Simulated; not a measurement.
The reference is MgSe in the rock salt structure (space group Fm-3m, No. 225; a = 5.450 Å). Axes: x, y, z lie along the cube axes.

Calculations: Kohn–Sham DFT with the PBEsol functional, run with PAW and 420 eV plane waves, no spin-orbit coupling.

Before the change:

The electron mass comes out as 0.49 mₑ along k, 0.23 mₑ across (at X) and the band gap comes out as 1.78 eV. The valence-band top at Γ comes out as 0.00, 0.00, 0.00 eV.

The change: uniaxial strain ε_yy = −5.68 %, all other strain components held at zero; the atoms relax in the strained cell.

**Question.** Predict the new electron mass, band gap, valence-band top at Γ, stress and energy relative to the base.

**Answer.** The electron mass goes from 0.49 mₑ along k, 0.23 mₑ across (at X) to 0.43 mₑ along k, 0.26 mₑ across (at X); the band gap decreases by 0.17 eV, from 1.78 eV to 1.61 eV; the valence-band top at Γ (three highest levels, from the VBM) changes from 0.00, 0.00, 0.00 eV to 0.00, 0.00, -0.32 eV; the stress (xx, yy, zz, yz, xz, xy; compression positive) comes out as (2.19, 10.08, 2.19, 0.00, 0.00, 0.00) GPa; the energy grows by 32 meV/atom.

Masses are band curvatures over ±0.01 Å⁻¹ around the edge. Along k means along the line from Γ to the band edge. No phonon test of stability was made.
